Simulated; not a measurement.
A zone-centre phonon calculation of CsCaH₃ (Pm-3m, 5 atoms in the cell) with the program.

Computed with LDA (PW92), default PAW files made with PBE (plane waves).

```
CsCaH3
1.0
    4.59808     0.00000     0.00000
    0.00000     4.59808     0.00000
    0.00000     0.00000     4.59808
Cs Ca H
1 1 3
Cartesian
  0.00000   0.00000   0.00000
  2.29904   2.29904   2.29904
  2.29904   0.00000   2.29904
  0.00000   2.29904   2.29904
  2.29904   2.29904   0.00000
```

Reference input (self-consistent single point, DFT, LDA (PW92), plane waves, default PAW files made with PBE): basis.ecutwfc = 420 eV; kpoints.mp_grid.grid = 6 6 6; hamiltonian.xc = lda; hamiltonian.pseudopotentials = {kind: paw} (the program's default PAW files); scf.occupations.method = fixed. This run's input differs from it in these lines:

```diff
@@ -21,6 +21,7 @@
   occupations: { method: fixed }
-output:
-  forces: true
-  eigenvalues: true
-  stress: true
+  convergence: { dr2_threshold: 1.0e-07 eV }
+phonons:
+  method: dfpt
+  dielectric: true
+  rigid_motions: translations
```

The program printed (abridged):

```
SCF iter   1: F=—  HF=-7326.597994 eV  |F-HF|=—  |Δ(HF+E_count)|=         —  Δρ=1.02e-2  dr2=9.19e-2  ethr=1.77e-3  ⟨swp⟩=4.4  Hψ=6124  notcnv=0  defer=157
all-band conjugate gradients solve this SCF's bands
preconditioner: auto → Resta (q_TF=auto, 2.130 Å⁻¹)
SCF iter   2: F=—  HF=-7326.570224 eV  |F-HF|=—  |Δ(HF+E_count)|=   2.78e-2  Δρ=4.30e-3  dr2=1.71e-2  ethr=4.18e-4  ⟨swp⟩=1.4  Hψ=1962  notcnv=0  defer=151
SCF iter   3: F=—  HF=-7326.564478 eV  |F-HF|=—  |Δ(HF+E_count)|=   5.75e-3  Δρ=4.74e-4  dr2=1.43e-4  ethr=7.76e-5  ⟨swp⟩=2.0  Hψ=1641  notcnv=0  defer=214
SCF iter   4: F=—  HF=-7326.564444 eV  |F-HF|=—  |Δ(HF+E_count)|=   3.40e-5  Δρ=1.15e-4  dr2=6.82e-6  ethr=6.50e-7  ⟨swp⟩=2.7  Hψ=1937  notcnv=0  defer=152
SCF iter   5: F=—  HF=-7326.564446 eV  |F-HF|=—  |Δ(HF+E_count)|=   1.82e-6  Δρ=3.50e-5  dr2=5.27e-7  ethr=3.10e-8  ⟨swp⟩=2.1  Hψ=2016  notcnv=0  defer=83
SCF iter   6: F=-7326.564446 eV  HF=-7326.564446 eV  |F-HF|=1.37e-9  |Δ(HF+E_count)|=   2.24e-7  Δρ=2.22e-6  dr2=4.53e-9  ethr=4.55e-10  ⟨swp⟩=14.9  Hψ=11672  notcnv=0
SCF 1 converged in 6 iterations: F = -7326.564446 eV  dr2 = 4.53e-9
DFPT response loops at Γ: preconditioner auto → none (the input reference at scf.mixing.eps_inf says where Resta's filter doesn't serve); β = 0.50 …
── the response to a field inside a basis, on 6×6×6 k-points: an SCF that follows is theirs, and a resumed run solves both again ──
Crystal: 5 atoms, lattice volume = 97.214 Å³
Bands: 12, of which v1, the nominal top of the filled ones, is band 11 counted from 1 (10 counted from 0)
k-points: 10 of 216
Initial density: handed on by an earlier stage of this run
Initial wavefunctions: pseudopotential atomic-orbital guess (no wavefunctions were taken with the density)
Eigensolver: Dense (10 Hₖ)
   [... lines left out ...]
Free energy (F): -7326.564446 eV
Fermi energy:    2.913686 eV
   [... lines left out ...]
       1072.48      1            45.6299
  optical modes at Γ + LO–TO along q̂ = [0.0000, 0.0000, 1.0000]:
      ω (cm⁻¹)  modes    IR ((D/Å)²/amu)
        105.40      2             0.7410
        109.34      1             0.0535
        428.41      3             0.0000
        459.27      2            97.8628
        663.99      1            27.2239
        971.42      2            47.2110
       1072.48      1            45.6299
```

The ground state converged in 6 iterations; the run's two SCFs took 9 in all.

Summary of the result:
- Free energy E − TS (on the zero of these files) = -7326.5644 eV
- Top of the valence band (on the code's own zero) = 2.91 eV
- Gap on the k-point mesh = 2.79 eV
- Zone-centre frequencies (cm⁻¹; negative means imaginary) = 0, 0, 0, 105, 105, 105, 428, 428, 428, 459, 459, 459, 971, 971, 971
- ε∞ at this k-point mesh, which may be far from converged in small-gap cells (xx, yy, zz) = 3.66, 3.66, 3.66
- Born charges at this mesh (mean of the diagonal, e) = Cs 1.11, Ca 1.92, H -1.01, H -1.01, H -1.01

The starting cell comes from a database of computed structures (which also holds hypothetical and non-ambient phases and stackings), without a prior relaxation at this level. Its lattice was rescaled by up to half a per cent. The frequencies listed for the zone centre hold no LO-TO term.

Cost on one core of a shared machine: roughly 70 s.

Keys are those of the program.
